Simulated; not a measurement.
# Thickness series in Fe

The reference is Fe in the bcc (W type) structure (space group Im-3m, No. 229; a = 2.832 Å; ferromagnetic). Axes: x, y, z lie along the cube axes.

Free-standing slabs (1 atom(s) a layer) normal to [110] with 15 Å of vacuum; in-plane cell held at bulk.

Computed with an electronic-structure code, PBE, PAW, cutoff 420 eV, no spin-orbit coupling, earlier PAW set.

Notes on the quantities. layer's space group: with vacuum; excess energy per area of both faces: slab less bulk energy over the cell's area: twice a surface energy; uncertain by up to 0.2 J/m².

| change | layer's space group | thickness between the outermost nuclei | largest site moment | excess energy per area of both faces | shortest interatomic distance |
|---|---|---|---|---|---|
| base | – | – | 2.22 μB | – | 2.452 Å |
| 1 layer | Cmmm (No. 65) | – | 2.81 μB | – | 2.452 Å |
| 2 layers | Cmme (No. 67) | 1.97 Å | 2.59 μB | 4.94 J/m² | 2.424 Å |
| 3 layers | Cmmm (No. 65) | 4.04 Å | 2.62 μB | 5.0 J/m² | 2.452 Å |
| 4 layers | Cmme (No. 67) | 6.01 Å | 2.56 μB | 5.0 J/m² | 2.445 Å |
| 5 layers | Cmmm (No. 65) | 8.01 Å | 2.55 μB | 5.1 J/m² | 2.448 Å |
| 6 layers | Cmme (No. 67) | 9.99 Å | 2.54 μB | 5.0 J/m² | 2.438 Å |
| 7 layers | Cmmm (No. 65) | 12.00 Å | 2.56 μB | 5.0 J/m² | 2.444 Å |

The magnetic state is the one reached from the starting moments; the real material's order can differ, and small cells can't hold many antiferromagnetic ones. The excess energy carries the mismatch between the slab's and the bulk's meshes. Stability against distortions was not tested.
